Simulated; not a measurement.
For CaF₂ (Pnma, No. 62, 12 atoms in the cell; start mp-10464; a measured phase of this formula has another space group), LDA (plane waves, PAW) gives:

| Quantity | Result |
|---|---|
| cohesive energy | 6.06 eV/atom |
| band gap | 7.99 eV |

Question: What does r²SCAN+rVV10 (plane waves, PAW) give for the same quantities?

Answer: 
- cohesive energy: 5.60 eV/atom (falls by 0.46 eV/atom)
- band gap: 8.76 eV (goes up by 0.77 eV)

Changes are worked out from the printed values.

Unless a cell is named, each level is at its own relaxed cell (LDA 11.49, r²SCAN+rVV10 12.08 Å³/atom).

Density-functional gaps are differences of (generalised) Kohn–Sham levels.

Caveats: the relaxation could not lower the start's symmetry, so the cell can be a saddle point above a distorted one (LDA, r²SCAN+rVV10). The program's density-functional and Hartree–Fock values are scalar-relativistic unless marked +SOC, with PAW data made under PBE.

A start named mp-… is a Materials Project structure, which need not be a measured phase.
